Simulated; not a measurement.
## Response to strain in SiO2

Start from SiO2 in the rutile structure (space group P4_2/mnm, No. 136; a = 4.1945 Å, c = 2.6785 Å). Axes: x, y, z lie along a, b, c of the conventional cell.

Strains are applied to the cell and any free atomic positions relax.

Method: DFT with PBEsol, PAW potentials and a 420 eV plane-wave cutoff, spin-orbit coupling left out.

Notes on the quantities. energy relative to the base: free energy F.

| uniaxial strain ε_zz (%) | energy relative to the base (meV/atom) |
|---|---|
| -3 | 16.9 |
| -2.4 | 10.7 |
| -1.8 | ? |
| -1.2 | 2.6 |
| -0.6 | 0.6 |
| 0 | 0.0 |

### Question
Fit ΔE = Aε² + Bε³ (ε in %) to the rows shown and predict the withheld row.

### Answer
Least squares on the printed values gives A = 1.76 and B = -0.039 meV/atom (largest residual 0.0 meV/atom); this predicts 5.9 meV/atom, and the run gives 5.9 meV/atom, in agreement.

No phonon test of stability was made.
